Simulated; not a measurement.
Cell and atoms of amorphous Si24Ge24:

```
CELL_PARAMETERS angstrom
     10.24744     0.00000     0.00000
      0.00000    10.24744     0.00000
      0.00000     0.00000    10.24744
ATOMIC_POSITIONS crystal
  Si 0.44849 0.74726 0.18561
  Si 0.11671 0.81260 0.56866
  Si 0.46773 0.97305 0.19561
  Si 0.74244 0.05934 0.90882
  Si 0.16506 0.47300 0.09726
  Si 0.94221 0.80101 0.72086
  Si 0.47628 0.32799 0.84558
  Si 0.19485 0.42874 0.50981
  Si 0.79755 0.48233 0.98495
  Si 0.46936 0.86129 0.84946
  Si 0.37088 0.36375 0.06250
  Si 0.99157 0.23410 0.33556
  Si 0.13539 0.86914 0.00016
  Si 0.08222 0.21750 0.86279
  Si 0.42996 0.16215 0.67629
  Si 0.24800 0.17770 0.01776
  Si 0.03866 0.88091 0.21054
  Si 0.97120 0.33737 0.02561
  Si 0.34359 0.97663 0.00075
  Si 0.60361 0.99857 0.72328
  Si 0.26559 0.64601 0.52803
  Si 0.07037 0.45019 0.31359
  Si 0.83869 0.28656 0.63455
  Si 0.76151 0.44379 0.47579
  Ge 0.71879 0.28973 0.85355
  Ge 0.14156 0.10210 0.21814
  Ge 0.20989 0.70233 0.21367
  Ge 0.97227 0.10893 0.53163
  Ge 0.82458 0.76006 0.13274
  Ge 0.04613 0.38603 0.69339
  Ge 0.63019 0.61124 0.57638
  Ge 0.82671 0.20535 0.17444
  Ge 0.51587 0.55181 0.78756
  Ge 0.32525 0.69510 0.75885
  Ge 0.14779 0.64614 0.92325
  Ge 0.73715 0.83486 0.59759
  Ge 0.38552 0.27908 0.46348
  Ge 0.46417 0.64165 0.39354
  Ge 0.32410 0.06672 0.36630
  Ge 0.59136 0.69534 0.98750
  Ge 0.70181 0.99066 0.13785
  Ge 0.21842 0.03409 0.58876
  Ge 0.88827 0.60699 0.34381
  Ge 0.97304 0.99671 0.86592
  Ge 0.47667 0.41782 0.27962
  Ge 0.93962 0.58075 0.81825
  Ge 0.71428 0.41286 0.24045
  Ge 0.92730 0.87100 0.43080
```

Level of theory: PBE, scalar-relativistic without spin-orbit coupling (plane waves to 420 eV, PAW). Neutral PBE cell, which sets geometry, pressure and energy: sampling: a 2×2×2 Γ-centred mesh; Fermi-Dirac width 0.05 eV; no spin polarisation.

Preparation: random packing, a CHGNet melt and quench, and a DFT relaxation. The hot cell started wider than the set density and was brought back towards it in steps. It is the lowest in DFT energy of 4 quenches. It is a model cell: composition and starting density were chosen by hand, and all elements were melted together. No dispersion term was used. Its density started from a set value of 3.73 and ended at 3.73 g/cm³. The quench (nominally 210 K/ps over its main leg) was far faster than any real one, so the model tends to hold more defects than a real film. One small periodic cell is one sample of the glass; other quenches scatter about these values. The volume was held where the preparation left it.

### Question
Give the pressure, the energy against reference phases and the spacing of the highest filled and lowest empty levels.

### Answer

```yaml
Pressure on a 2×2×2 Γ-centred mesh: -1.05 GPa
Largest force and stress component on that mesh (the relaxation ran on one k-point at (1/4, 1/4, 1/4)): 0.29 eV/Å and 1.4 GPa
Energy relative to germanium + silicon (lowest mix at this level among the phases computed, not always the ambient ones): 30.1 kJ/mol of atoms
Gap on a 2×2×2 Γ-centred mesh (PBE): within the smearing (under twice its width)
```

### Question
At PBE and the zone centre, how localised are the states just below and above the Fermi level (participation number: the atoms over which a state spreads)?

### Answer
The highest filled state is spread over 23.5 atoms' worth, largest on Si17, with weights by element (charge in smoothed Voronoi cells) Ge 0.52, Si 0.48. The lowest empty state is spread over 35.5 atoms' worth, largest on Si15, with weights by element (charge in smoothed Voronoi cells) Si 0.53, Ge 0.47.

At the zone centre these two states lie 0.18 eV apart; on the 2×2×2 mesh the bands overlap slightly and levels at the Fermi energy are partly filled. A closed spacing in one fast-quenched cell at PBE doesn't show the material to be a metal.

Neighbours within Si-Si 2.70 Å, Si-Ge 2.76 Å, Ge-Ge 2.85 Å count as bonded.

A PBE run started with 1 μB on atoms that lack a bond or may hold spare charge lost its moments; other starts weren't tried.
